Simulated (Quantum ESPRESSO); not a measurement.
# A self-consistent single point of the (001) slab of Na (cut from a parent of space group no. 229; 4 atoms in the cell) with Quantum ESPRESSO

Method: PBE, GBRV 1.5 ultrasoft (PBE) pseudopotentials (plane waves; Quantum ESPRESSO).

Input:

```fortran
&CONTROL
    calculation = 'scf'
    prefix = 'scf'
    outdir = './tmp/'
    pseudo_dir = './'
    tprnfor = .true.
    tstress = .true.
/
&SYSTEM
    ibrav = 0
    nat = 4
    ntyp = 1
    ecutwfc = 40
    ecutrho = 200
    occupations = 'smearing'
    smearing = 'fermi-dirac'
    degauss = 0.0099958
/
&ELECTRONS
    conv_thr = 1.0d-9
    mixing_beta = 0.4
    mixing_mode = 'local-TF'
/
ATOMIC_SPECIES
Na    22.9898  na_pbe_v1.5.uspp.F.UPF
CELL_PARAMETERS {bohr}
   8.115079243     0.000000000     0.000000000
   0.000000000     8.115079243     0.000000000
   0.000000000     0.000000000    30.825401518
ATOMIC_POSITIONS {crystal}
Na    0.000000000    0.000000000    0.435505000
Na    0.500000000    0.500000000    0.306521000
Na    0.000000000    0.000000000    0.693479000
Na    0.500000000    0.500000000    0.564495000
K_POINTS {automatic}
6 6 1  0 0 0
```

The program printed (abridged):

```
     Message from routine setup:
     using ibrav=0 with symmetry is DISCOURAGED, use correct ibrav instead
     G-vector sticks info
     --------------------
     sticks:   dense  smooth     PW     G-vecs:    dense   smooth      PW
     Sum        1049     845    241                97011    69377   11107

     bravais-lattice index     =            0
     lattice parameter (alat)  =       8.1151  a.u.
     unit-cell volume          =    2029.9917 (a.u.)^3
     number of atoms/cell      =            4
     number of atomic types    =            1
     number of electrons       =        36.00
     number of Kohn-Sham states=           22
     kinetic-energy cutoff     =      40.0000  Ry
     charge density cutoff     =     200.0000  Ry
     scf convergence threshold =      1.0E-09
     mixing beta               =       0.4000
     number of iterations used =            8  local-TF  mixing
     Exchange-correlation=  SLA  PW   PBX  PBC
                           (   1   4   3   4   0   0   0)

     crystal axes: (cart. coord. in units of alat)
               a(1) = (   1.000000   0.000000   0.000000 )
               a(2) = (   0.000000   1.000000   0.000000 )
               a(3) = (   0.000000   0.000000   3.798534 )

     reciprocal axes: (cart. coord. in units 2 pi/alat)
               b(1) = (  1.000000  0.000000  0.000000 )
               b(2) = (  0.000000  1.000000  0.000000 )
               b(3) = (  0.000000  0.000000  0.263259 )

     ./na_pbe_v1.5.uspp.F.UPF
     Pseudo is Ultrasoft, Zval =  9.0
     Using radial grid of  819 points,  5 beta functions with:
     Q(r) pseudized with  8 coefficients,  rinner =    1.250   1.250   1.250
                                                       1.250   1.250

     atomic species   valence    mass     pseudopotential
     Na                9.00    22.98980     Na( 1.00)

     16 Sym. Ops., with inversion, found ( 8 have fractional translation)

   Cartesian axes

     site n.     atom                  positions (alat units)
         1        Na     tau(   1) = (   0.0000000   0.0000000   1.6542804  )
         2        Na     tau(   2) = (   0.5000000   0.5000000   1.1643303  )
         3        Na     tau(   3) = (   0.0000000   0.0000000   2.6342033  )
         4        Na     tau(   4) = (   0.5000000   0.5000000   2.1442532  )

     number of k points=    10  Fermi-Dirac smearing, width (Ry)=  0.0100
                       cart. coord. in units 2pi/alat
        k(    1) = (   0.0000000   0.0000000   0.0000000), wk =   0.0555556
        k(    2) = (   0.0000000   0.1666667   0.0000000), wk =   0.2222222
        k(    3) = (   0.0000000   0.3333333   0.0000000), wk =   0.2222222
   [... 7 lines left out ...]

     Dense  grid:    97011 G-vectors     FFT dimensions: (  40,  40, 144)

     Smooth grid:    69377 G-vectors     FFT dimensions: (  36,  36, 125)

     Initial potential from superposition of free atoms

     starting charge      35.9748, renormalised to      36.0000

     negative rho (up, down):  2.904E-05 0.000E+00

     Self-consistent Calculation

     iteration #  1     ecut=    40.00 Ry     beta= 0.40
     Davidson diagonalization with overlap
     ethr =  1.00E-02,  avg # of iterations =  5.8

     Threshold (ethr) on eigenvalues was too large:
     Diagonalizing with lowered threshold

     Davidson diagonalization with overlap
     ethr =  2.55E-04,  avg # of iterations =  4.0

     total energy              =    -381.35803039 Ry
     estimated scf accuracy    <       0.09325576 Ry

     iteration #  2     ecut=    40.00 Ry     beta= 0.40
     Davidson diagonalization with overlap
     ethr =  2.59E-04,  avg # of iterations =  1.0

     total energy              =    -381.34130460 Ry
     estimated scf accuracy    <       0.05868479 Ry

     iteration #  3     ecut=    40.00 Ry     beta= 0.40
     Davidson diagonalization with overlap
     ethr =  1.63E-04,  avg # of iterations =  4.6

     total energy              =    -381.34900108 Ry
     estimated scf accuracy    <       0.00314806 Ry

   [... 9 blocks of this kind left out ...]

     iteration # 13     ecut=    40.00 Ry     beta= 0.40
     Davidson diagonalization with overlap
     ethr =  8.60E-12,  avg # of iterations =  3.3

     total energy              =    -381.34929870 Ry
     estimated scf accuracy    <          1.4E-09 Ry

     iteration # 14     ecut=    40.00 Ry     beta= 0.40
     Davidson diagonalization with overlap
     ethr =  3.78E-12,  avg # of iterations =  2.6

     End of self-consistent calculation

          k = 0.0000 0.0000 0.0000 (  8667 PWs)   bands (ev):

   -53.9356 -53.9356 -53.5429 -53.5415 -25.8600 -25.8599 -25.8477 -25.8477
   -25.8476 -25.8476 -25.4706 -25.4656 -25.4656 -25.4600 -25.4544 -25.4544
    -3.3459  -2.3744  -0.9944   0.4520   1.3340   3.3379

          k = 0.0000 0.1667 0.0000 (  8653 PWs)   bands (ev):

   -53.9356 -53.9356 -53.5428 -53.5416 -25.8599 -25.8599 -25.8486 -25.8486
   -25.8476 -25.8476 -25.4707 -25.4678 -25.4648 -25.4586 -25.4552 -25.4551
    -3.1136  -2.1449  -0.7690   0.6684   1.5534   2.1993

   [... 8 blocks of this kind left out ...]

     the Fermi energy is    -0.4847 ev

!    total energy              =    -381.34929871 Ry
     estimated scf accuracy    <          4.0E-10 Ry
     smearing contrib. (-TS)   =      -0.01026963 Ry
     internal energy E=F+TS    =    -381.33902908 Ry

     The total energy is F=E-TS. E is the sum of the following terms:
     one-electron contribution =    -675.44455759 Ry
     hartree contribution      =     336.17806363 Ry
     xc contribution           =     -57.15119086 Ry
     ewald contribution        =      15.07865574 Ry

     convergence has been achieved in  14 iterations

     Forces acting on atoms (cartesian axes, Ry/au):

     atom    1 type  1   force =     0.00000000    0.00000000    0.00088398
     atom    2 type  1   force =     0.00000000    0.00000000    0.00075881
     atom    3 type  1   force =     0.00000000    0.00000000   -0.00075881
     atom    4 type  1   force =     0.00000000    0.00000000   -0.00088398

     Total force =     0.001648     Total SCF correction =     0.000069

          total   stress  (Ry/bohr**3)                   (kbar)     P=       -3.52
  -0.00003205   0.00000000   0.00000000           -4.71        0.00        0.00
   0.00000000  -0.00003205   0.00000000            0.00       -4.71        0.00
   0.00000000   0.00000000  -0.00000778            0.00        0.00       -1.14

   JOB DONE.
```

The run converged in 14 iterations.

The starting cell comes from a database of computed structures (which also holds hypothetical and non-ambient phases and stackings), without a prior relaxation at this level. The slab is cut from that crystal, and its faces are unrelaxed. Its lattice was rescaled in the plane by a random factor within 2.5 % of one.

Cost on one core of a shared machine: roughly 30 s.
